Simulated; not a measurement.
Gap of wurtzite InP, (11-20) cell, strained to MgSe (InP held in this type, which need not be the stable form; held in plane at the lattice of MgSe), on one geometry relaxed at PBE.

Methods: r2SCAN (plane waves to 500 eV, PAW); HSE06 (plane waves to 420 eV, PAW). Geometries and values that name no level are of the first. No spin–orbit coupling. Its k-point mesh 4×5×8, Fermi–Dirac width 0.01 eV. HSE06 ran on meshes of its own (3×3×5); its edges and gaps are taken over the mesh and over extra points off it, mostly where PBE has its edges.

```tsv
level	gap (eV)
r2SCAN	___
HSE06	1.22
```

Task: Complete the blanks.

Result: 
- r2SCAN, gap (eV): 0.91
